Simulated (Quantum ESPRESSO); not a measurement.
**Converging the plane-wave cutoff: KNbO3 (Amm2, 5 atoms in the cell)**

```
CELL_PARAMETERS angstrom
      4.01838     0.00000     0.00000
      0.00000     2.88219     2.89245
      0.00000    -2.88219     2.89245
ATOMIC_POSITIONS crystal
  K  0.50000 0.52059 0.52059
  Nb 0.00000 0.99964 0.99964
  O  0.00000 0.53341 0.02871
  O  0.00000 0.02871 0.53341
  O  0.50000 0.03430 0.03430
```

Level of theory: PBEsol, GBRV 1.5 ultrasoft (PBESOL) pseudopotentials (plane waves; Quantum ESPRESSO).

Base settings: ecutwfc = 40 Ry; ecutrho = 320 Ry; occupations = fixed; potentials = {K: k_pbesol_v1.4.uspp.F.UPF, Nb: nb_pbesol_v1.uspp.F.UPF, O: o_pbesol_v1.2.uspp.F.UPF}; K_POINTS = automatic 2 2 2 0 0 0; nbnd = 24; conv_thr = 1e-10 Ry; mixing_beta = 0.7.

Moved along: ecutrho.

The mesh stays at the base's, so the ladder's end is converged at best in this setting alone.

Only quantities that move along the ladder and can be compared are tabulated; the gap is left out on so coarse a mesh.

The count of work is k-points × plane waves × bands × iterations; it is no time. Core times come from one kind of shared machine, to one figure; runs under 30 s give none.

The starting cell comes from a database of computed structures (which also holds hypothetical and non-ambient phases and stackings), without a prior relaxation at this level. Its lattice was rescaled by up to half a per cent. One atom was moved a little off its site on purpose. In the base run, with a pressure of about -7 GPa the cell is away from its equilibrium volume at this level. In the base run, forces exceed 1 eV/Å. The mesh is very coarse (it stands for a supercell whose shortest vector is 8 Å): a converged loop gives no converged values here.

```csv
ecutwfc,free energy less the last step's (meV/atom),pressure (GPa),largest difference of a force vector from the last step's (eV/Å),count of work / last,core time / last (rough)
14 Ry,8896.59,-245.86,1.857,0.045,–
16 Ry,5401.60,-173.49,0.970,0.055,–
18 Ry,3212.20,-120.18,0.504,0.078,–
20 Ry,1978.21,-85.58,0.080,0.085,–
22 Ry,1189.28,-59.51,0.195,0.10,–
24 Ry,740.20,-42.68,0.107,0.12,–
28 Ry,246.62,-20.58,0.036,0.17,–
32 Ry,87.81,-11.51,0.006,0.21,–
36 Ry,35.41,-7.77,0.007,0.25,–
40 Ry,20.21,-6.63,0.005,0.29,0.3
48 Ry,10.85,-6.25,0.003,0.40,0.3
60 Ry,5.17,-6.11,0.001,0.53,0.3
80 Ry,2.00,-6.10,0.001,0.87,0.7
96 Ry,0.00,-6.06,0.000,1.0,1
```

Coarsest ecutwfc that holds the pressure within 0.5 GPa of the last step, with all finer ones: 48 Ry, at 0.40 of the last step's count of work and about 0.3 of the last step's time; the step before is off by 0.56 GPa.

Coarsest ecutwfc that holds the forces within 0.01 eV/Å of the last step, with all finer ones: 32 Ry, at 0.21 of the last step's count of work; the step before is off by 0.036 eV/Å.

Coarsest ecutwfc that holds the free energy within 1 meV/atom: not settled: the last two steps still differ by 2.0 meV/atom, over half the tolerance, so the ladder does not show it.

At the lowest cutoff the pressure lies 240 GPa under the last step's, the usual sign of Pulay stress in an incomplete plane-wave basis.
